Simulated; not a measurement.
The reference is CsPbCl3 in the cubic perovskite structure (space group Pm-3m, No. 221).

```cif
data_Cl3CsPb
_chemical_formula_sum 'Cs1 Pb1 Cl3'
_space_group_name_H-M_alt 'P 1'
_space_group_IT_number 1
_cell_length_a 5.73560
_cell_length_b 5.73560
_cell_length_c 5.73560
_cell_angle_alpha 90.000
_cell_angle_beta 90.000
_cell_angle_gamma 90.000
loop_
_space_group_symop_operation_xyz
  'x, y, z'
loop_
_atom_site_label
_atom_site_type_symbol
_atom_site_fract_x
_atom_site_fract_y
_atom_site_fract_z
_atom_site_occupancy
Cs1 Cs 0.00000 0.00000 0.00000 1
Pb1 Pb 0.50000 0.50000 0.50000 1
Cl1 Cl 0.00000 0.50000 0.50000 1
Cl2 Cl 0.50000 0.50000 0.00000 1
Cl3 Cl 0.50000 0.00000 0.50000 1
```

Levels (PAW): PBE (420 eV, scalar-relativistic without spin-orbit coupling); r2SCAN (500 eV, scalar-relativistic without spin-orbit coupling).

The geometry is relaxed with PBE.

| Property | Result |
|---|---|
| PBE gap character | direct at R |
| PBE pressure | 0.0 kbar |
| PBE lowest conduction level above the VBM at special points | R 2.21 eV; M 2.72 eV; X 3.14 eV; Γ 3.67 eV |

### Question
What does r2SCAN give at this geometry for the gap character, pressure and lowest conduction level above the VBM at special points?

### Answer
The gap character stays direct at R; the pressure goes from zero to -7.5 kbar; the lowest conduction level above the VBM at special points goes from R 2.21 eV; M 2.72 eV; X 3.14 eV; Γ 3.67 eV to R 2.59 eV; M 3.11 eV; X 3.55 eV; Γ 4.16 eV.

Single points use the geometry relaxed with PBE. Their cutoffs differ, which shifts pressures a little. Spin-orbit coupling, missing from the scalar runs, can matter with Pb. Stability against distortions was not tested. Many cubic perovskites are stable only at high temperature; tilts and polar distortions were not tested. This is not the structure that CsPbCl3 has at room temperature and ambient pressure.
